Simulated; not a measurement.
Given:

Host crystal: hexagonal WC, a metal or without a clear band gap (PBE).

End structure of OH on the 1x1 (0001) surface of hexagonal WC (cut with top plane W), one in a 1x1 cell, started at the site 'over C at depth 1.4 Å':

```
CELL_PARAMETERS angstrom
      2.92206     0.00000     0.00000
     -1.46103     2.53057     0.00000
      0.00000     0.00000    28.00000
ATOMIC_POSITIONS crystal
  W  0.00000 0.00000 0.34912
  C  0.66667 0.33333 0.39763
  W  0.00000 0.00000 0.44911
  C  0.66660 0.33330 0.50028
  W  0.99987 0.99994 0.55069
  C  0.66646 0.33324 0.60246
  W  0.99972 0.99988 0.65105
  O  0.66622 0.33314 0.70137
  H  0.66568 0.33292 0.73707
```

Set-up: 9 atoms, 8.4 Å thick at the start under the adsorbate (thin: gaps and levels are the slab's own); mesh 12x12x1; 0.1 eV smearing; dipole correction on; 3 atoms held, the rest relaxed; start symmetry kept, larger cells not searched; no spin, no spin-orbit, no U, no dispersion correction. At the end it is bonded to 3 W. In PBE it is, or lies within 0.03 eV of, the lowest of the starts that converged.

A negative adsorption energy means that the adsorbate is more stable on the surface than in its reference.

### Question
Predict the adsorption energy against H2O(g) − ½ H2(g) from PBE.

### Answer
-0.63 eV

### Question
Estimate the work function of the top face that PBE returns for this input.

### Answer
3.20 eV

### Question
What is the computed change of the work function (PBE)?

### Answer
-1.70 eV
